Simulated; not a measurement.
Base system: Ge in the diamond structure (space group Fd-3m, No. 227; a = 5.676 Å).

The change: Si takes the place of Ge on all its sites, then cell and atoms are relaxed.

Levels (PAW, earlier PAW set): PBEsol (420 eV, without spin-orbit coupling); HSE06+SOC (420 eV, noncollinear with spin-orbit coupling).

The geometry is relaxed with PBEsol.

```
Quantity                                    Value
----------------------------  -------------------
PBEsol band gap                           0.47 eV
PBEsol valence-band top at Γ  0.00, 0.00, 0.00 eV
```

**Question.** How does going to HSE06+SOC change the band gap and valence-band top at Γ?

**Answer.** The band gap rises by 0.648 eV to 1.11 eV; the valence-band top at Γ (three highest Kramers pairs, from the VBM) changes from 0.00, 0.00, 0.00 eV to 0.00, 0.00, -0.05 eV. The threefold valence maximum splits by Δso ≈ 0.05 eV.

Single points use the geometry relaxed with PBEsol. The hybrid gap comes from the SCF mesh plus the semilocal run's edge points and a few special points and is an upper bound. The spin-orbit shifts are approximate. No phonon test of stability was made. The zero or small gap of Ge can change with the level of theory.
